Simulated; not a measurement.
# S on the As site (broken-bond start) in zinc-blende BAs

Calculation: PBE, PAW (plane waves to 420 eV). A 2×2×2 supercell of 64 sites was used; the energies come from a 2×2×2 shifted sampling of its zone. Sites at the start: the As site; started 0.95 Å off site, one bond broken. Charged cells carry a point-charge image correction with potential alignment at far atoms. Dielectric constants: PBE linear response of the host. Host gap at this level: 1.20 eV. Finite-size and sampling errors can reach tenths of an eV here. The semilocal functional narrows the gap, so deep levels can fall outside it. Spin–orbit coupling is left out. Each state is the lowest found from its start.

| charge | moment (μB) | largest move off a lattice site (Å) | image correction with alignment (eV) |
|---|---|---|---|
| +1 | not spin-polarised | 0.04 | 0.09 |
| 0† | 1.0 | 0.23 | 0.00 |
| −1† | not spin-polarised | 0.32 | 0.25 |

† Not settled in this cell, so no level is given: charge 0: level within 0.1 eV of a band edge or past it; charge −1: level within 0.1 eV of a band edge or past it.

No other site or start that was run ended lower by more than 0.1 eV.

Flagged in the runs: a strain field that reaches the edge of the cell.
